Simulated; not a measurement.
Input:

End structure of the (100) surface of silicon (after the relaxation the two H atoms differ in height by 0.7 Å, while the top Si dimer is nearly flat), 2x1 dimers with SH on every atom (bottom of the slab: monofluoride dimers):

```xyz
22
Lattice="7.7357 0.0000 0.0000 0.0000 3.8679 0.0000 0.0000 0.0000 29.5000" Properties=species:S:1:pos:R:3 pbc="T T T"
Si     2.6429     0.0000     9.8478
Si     5.1052     0.0000     9.8432
Si     1.9339     1.9339    11.0297
Si     5.8018     1.9339    11.0297
Si     0.0000     1.9339    12.3972
Si     3.8679     1.9339    12.3972
Si    -0.0347     0.0000    13.7653
Si     3.9011     0.0000    13.7684
Si     1.9377     0.0000    15.0465
Si     5.7946     0.0000    15.2163
Si     1.9262     1.9339    16.3731
Si     5.8047     1.9339    16.6232
Si     0.1060     1.9339    17.8715
Si     3.7574     1.9339    17.8724
Si     0.7212     0.0000    19.1003
Si     3.1467     0.0000    19.1095
F      2.1302     0.0000     8.3113
F      5.5938     0.0000     8.2985
S     -0.0990     0.0000    21.1117
H      1.0874     0.0000    21.7678
S      3.6358     0.0000    21.2133
H      4.9871     0.0000    21.0871
```

Model: 22-atom slab, 13.3 Å thick at the start with caps and adatoms (thin: gaps and levels are the slab's own), 2x4x1 mesh, Fermi-Dirac 0.025 eV, dipole correction, single point; on the structure that PBE left under its start's symmetry; no spin, no spin-orbit, no U. It is one candidate, not shown to be the stable structure of the face.

Problem. Predict the highest filled level below the top vacuum level from HSE06, at the PBE geometry.

Solution. 5.52 eV

Problem. Predict the gap of the slab on its k-mesh from HSE06, at the PBE geometry.

Solution. 1.45 eV
